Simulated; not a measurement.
Unnamed-code run on KCl (Fm-3m, 2 atoms in the cell): self-consistent single point.

Method: PBEsol, default PAW files made with PBE (plane waves; the unnamed code).

```
CELL_PARAMETERS angstrom
      0.00000     3.14187     3.14187
      3.14187     0.00000     3.14187
      3.14187     3.14187     0.00000
ATOMIC_POSITIONS crystal
  K  0.00000 0.00000 0.00000
  Cl 0.50000 0.50000 0.50000
```

Reference input (self-consistent single point, DFT, HSE06, plane waves, default PAW files made with PBE): basis.ecutwfc = 30.9 Ry; kpoints.mp_grid.grid = 8 8 8; hamiltonian.xc = hse06; hamiltonian.pseudopotentials = {kind: paw} (the program's default PAW files); scf.occupations.method = fixed. This run's input differs from it in these lines:

Unnamed-code input:
```diff
@@ -15,3 +15,3 @@
 hamiltonian:
-  xc: hse06
+  xc: pbesol
   pseudopotentials:
```

Log, with long lists cut:

```
SCF iter   1: F=—  HF=-2580.742971 eV  |F-HF|=—  |Δ(HF+E_count)|=         —  Δρ=3.14e-3  dr2=8.16e-3  ethr=1.77e-3  ⟨swp⟩=4.8  Hψ=1892  notcnv=0  defer=52
all-band conjugate gradients solve this SCF's bands
preconditioner: auto → none
SCF iter   2: F=—  HF=-2580.739949 eV  |F-HF|=—  |Δ(HF+E_count)|=   3.02e-3  Δρ=9.65e-4  dr2=2.68e-4  ethr=5.10e-5  ⟨swp⟩=2.2  Hψ=767  notcnv=0  defer=56
SCF iter   3: F=—  HF=-2580.739908 eV  |F-HF|=—  |Δ(HF+E_count)|=   4.08e-5  Δρ=3.94e-4  dr2=4.46e-5  ethr=1.68e-6  ⟨swp⟩=2.9  Hψ=584  notcnv=0  defer=55
SCF iter   4: F=—  HF=-2580.739908 eV  |F-HF|=—  |Δ(HF+E_count)|=   5.89e-7  Δρ=6.26e-5  dr2=1.14e-6  ethr=2.79e-7  ⟨swp⟩=1.8  Hψ=496  notcnv=0  defer=1
iter 5 did not close the SCF: its close was put off for the readings that it lacked (scf_convergence_deferred on its scf_iter line)
SCF iter   5: F=-2580.739908 eV  HF=-2580.739908 eV  |F-HF|=1.55e-8  |Δ(HF+E_count)|=   1.32e-7  Δρ=5.24e-6  dr2=8.54e-9  ethr=7.10e-9  ⟨swp⟩=3.0  Hψ=580  notcnv=0  defer=1
SCF iter   6: F=-2580.739908 eV  HF=-2580.739908 eV  |F-HF|=1.55e-10  |Δ(HF+E_count)|=   1.84e-8  Δρ=7.56e-7  dr2=3.17e-10  ethr=5.34e-11  ⟨swp⟩=4.2  Hψ=1841  notcnv=0
SCF 1 converged in 6 iterations: F = -2580.739908 eV  dr2 = 3.17e-10
Free energy (F): -2580.739908 eV
Internal energy: -2580.739908 eV  (E = F + TS)
E sigma→0 (E₀):  -2580.739908 eV
Fermi energy:    0.815806 eV
--- Forces (eV/Å), atoms counted from 1 ---
  atom   1  K     -0.00000000     0.00000000    -0.00000000
  atom   2  Cl     0.00000000    -0.00000000    -0.00000000
--- Stress (GPa, compression-positive) ---
       -0.336889      -0.000000       0.000000
        0.000000      -0.336889      -0.000000
       -0.000000      -0.000000      -0.336889
  P = ⅓ Tr σ = -0.3369 GPa (-3.369 kbar)
  The stress holds the Pulay correction. Without it, at fixed plane waves, as pw.x and ABINIT print it: P = -0.3376 GPa
```

The run converged in 6 iterations. Against the reference run the pressure goes from 0.54 to -0.34 GPa and the gap on the mesh goes from 6.516 to 5.040 eV. The full log also holds: “iter 5 did not close the SCF: its close was put off for the readings that it lacked (scf_convergence_deferred on its scf_iter line)”.

The starting cell comes from a database of computed structures (which also holds hypothetical and non-ambient phases and stackings), without a prior relaxation at this level. The unnamed code's pressure includes its estimate of the finite-basis (Pulay) stress.
